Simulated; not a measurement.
Take ZnS in the wurtzite structure (space group P6_3mc, No. 186; a = 3.8453 Å, c = 6.3052 Å) as the base. Axes: x lies along a and z along c of the hexagonal cell.

It is then changed as follows: the cell is compressed by 3.00 % along x with no lateral relaxation, atoms relaxed at fixed cell.

Calculations: PBE, PAW, 420 eV (no SOC).

### Question
Give the band edges at the high-symmetry points of the new zone, measured from its valence-band maximum.

### Answer
| point | valence edge (eV) | conduction edge (eV) |
|---|---|---|
| Γ | 0.00 | 2.09 |
| Y | -0.83 | 3.88 |
| C₀ | -2.20 | 4.09 |
| Σ₀ | -2.20 | 4.09 |
| Z | -0.43 | 3.53 |
| A₀ | -1.51 | 4.33 |
| E₀ | -1.51 | 4.33 |
| T | -1.53 | 3.46 |
| S | -1.03 | 3.52 |
| R | -1.74 | 3.37 |

The gap is 2.09 eV, direct at Γ.

The cells carry an imposed strain or load. Stability against distortions was not tested. Labels are those of the standard path for the cell's own space group.
